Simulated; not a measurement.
Checking a run of the unnamed code on a (100) slab of CdS (cut from a parent of space group no. 216; 8 atoms in the cell). The aim is a self-consistent single point with DFT, LDA (PW92), plane waves, default PAW files made with PBE.

This input was run:

Unnamed-code input:
```yaml
crystal:
  lattice:
    - [4.17695000, 0.00000000, 0.00000000]
    - [-4.17695000, 4.17695000, 0.00000000]
    - [0.00000000, 0.00000000, 24.30040000]
  atoms:
    - { symbol: Cd, position: [0.00000000, 0.00000000, 0.46972500] }
    - { symbol: Cd, position: [1.00000000, 0.50000000, 0.34861600] }
    - { symbol: Cd, position: [0.00000000, 0.00000000, 0.71193900] }
    - { symbol: Cd, position: [1.00000000, 0.50000000, 0.59083000] }
    - { symbol: S, position: [0.50000000, 0.00000000, 0.28806100] }
    - { symbol: S, position: [0.50000000, 0.50000000, 0.40917000] }
    - { symbol: S, position: [0.50000000, 0.00000000, 0.53027900] }
    - { symbol: S, position: [0.50000000, 0.50000000, 0.65138400] }
kpoints:
  mp_grid: { grid: [5, 5, 1] }
hamiltonian:
  xc: lda
  pseudopotentials: { kind: paw }
scf:
  occupations: { method: fixed }
output:
  forces: true
  eigenvalues: true
  stress: true
```

Log, with long lists cut:

```
WARN basis.ecutwfc = 420 eV, the default
WARN dft: RAYON_NUM_THREADS=1 ignored (pool sized by the plan → 1); use --threads N
Pseudopotentials: kind: paw
Pseudopotential: Cd, paw, valence charge 20
Pseudopotential: S, paw, valence charge 6
Crystal: 8 atoms, lattice volume = 423.967 Å³
Basis set: ecut = 420 eV, 8209 PW (Γ)
Bands: 63, of which v1, the nominal top of the filled ones, is band 52 counted from 1 (51 counted from 0)
Symmetry: 4 space group operations
Space group: Pmm2 (ITA 25), of the structure as read, at distance tolerance 7.5e-5 Å
k-points: 9 of 25
PAW frozen core: Cd, regenerated for the run's functional, and the local potential with it
PAW frozen core: S, regenerated for the run's functional, and the local potential with it
Initial density: superposition of atomic densities (neutral atoms: chi_scale 0, normalization atom), corrected by the library's trained network
Initial wavefunctions: pseudopotential atomic-orbital guess
Eigensolver: davidson
Functional: x = slater, c = lda
SCF iter   1: F=—  HF=-35951.170432 eV  |F-HF|=—  |Δ(HF+E_count)|=         —  Δρ=1.54e-2  dr2=1.97e1  ethr=1.77e-3  ⟨swp⟩=5.3  Hψ=2030  notcnv=0  defer=79
all-band conjugate gradients solve this SCF's bands
preconditioner: auto → Resta (q_TF=auto, 2.159 Å⁻¹)
SCF iter   2: F=—  HF=-35968.269494 eV  |F-HF|=—  |Δ(HF+E_count)|=    1.71e1  Δρ=6.89e-2  dr2=6.87e2  ethr=1.77e-3  ⟨swp⟩=4.4  Hψ=1157  notcnv=0  defer=71  recentre
   [... lines left out ...]
WARN: the bands overlap at the fill by count (52 filled at each k-point of a channel) …
SCF 1 converged in 21 iterations: F = -35950.430058 eV  dr2 = 8.78e-8
Free energy (F): -35950.430058 eV
Internal energy: -35950.430058 eV  (E = F + TS)
E sigma→0 (E₀):  -35950.430058 eV
Fermi energy:    0.276141 eV
--- Forces (eV/Å), atoms counted from 1 ---
  atom   1  Cd     0.00000000     0.00000000    -0.38395339
  atom   2  Cd     0.00000000     0.00000000    -0.54047360
  atom   3  Cd     0.00000000     0.00000000    -0.46975377
  atom   4  Cd     0.00000000     0.00000000    -0.44970291
  atom   5  S      0.00000000     0.00000000     0.74436618
  atom   6  S      0.00000000     0.00000000     0.43344219
  atom   7  S      0.00000000     0.00000000     0.34607516
  atom   8  S      0.00000000     0.00000000     0.31966524
--- Stress (GPa, compression-positive) ---
       -1.819117       0.000000       0.000000
        0.000000      -2.706252       0.000000
        0.000000       0.000000      -1.732989
  P = ⅓ Tr σ = -2.0861 GPa (-20.861 kbar)
  The stress holds the Pulay correction. Without it, at fixed plane waves, as pw.x and ABINIT print it: P = -2.0936 GPa
```

Q: Can these results be used? Check the input.

A: The run is not sound. The fault is fixed (insulator-type) occupations in a metal: bulk CdS is a semiconductor, but this slab's bands overlap. A metal has bands that cross the Fermi level, so filling the same number of bands at every k-point puts electrons into the wrong states. To fix it, use a smearing (or tetrahedra) with enough empty bands. The run converged in 21 iterations without an error; against the sound input the free energy goes up by 5.8 meV/atom (nearly all of it the smearing term −TS, which is absent with fixed occupations; the internal energy hardly changes) and the largest force goes from 0.772 to 0.744 eV/Å. The full log also holds (shortened here): “WARN: iter 2: σ=0 fill of 52 bands saw a band overlap (occupied 1.7496 eV > unoccupied 1.5626 eV) — on an unconverged iterate often a transient of an (band_overlap_at_count)”.

The sound input it was made from differs as follows (other fixes are possible):
```diff
-  occupations: { method: fixed }
+  occupations: { method: gaussian, width: 0.1 eV }
```

With that input, the run converged in 14 iterations: free energy E − TS (on the zero of these files) -35950.4765 eV; Fermi level (on the code's own zero) 0.26 eV; pressure averaged over the cell with its vacuum -2.09 GPa; largest force (vector length) 0.772 eV/Å (DFT, LDA (PW92), plane waves, default PAW files made with PBE).

On the sound input: the starting cell comes from a database of computed structures (which also holds hypothetical and non-ambient phases and stackings), without a prior relaxation at this level. The slab is cut from that crystal, and its faces are unrelaxed. Its lattice was rescaled in the plane by a random factor within 2.5 % of one. Spin polarisation is off, though cut faces can carry moments; the slab shows no gap. The two faces of this cut differ, and no dipole correction was used.
